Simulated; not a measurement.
Ni vacancy + Al vacancy in NiAl (Pm-3m) (start: the Ni site; Al 2.51 Å away; 54-site cell, 4×4×4 shifted sampling), charge 0. All values below come from PBE, PAW (plane waves to 420 eV).

```
Quantity                                                  Value
----------------------------------------------  ---------------
total energy of the defect cell                 -165839.5024 eV
total energy of the perfect cell                -172220.4418 eV
μ(Al) in fcc Al, atoms added −1                    -537.5045 eV
μ(Ni) in fcc Ni, ferromagnetic, atoms added −1    -5839.7208 eV
Δμ(Al), Ni-rich                                       -1.018 eV
Δμ(Ni), Ni-rich                                       -0.287 eV
```

Question: Work out the formation energy.

Answer: E_f = E(defect) − E(perfect) − Σ n μ = 6380.939 − (6378.531) = 2.41 eV.
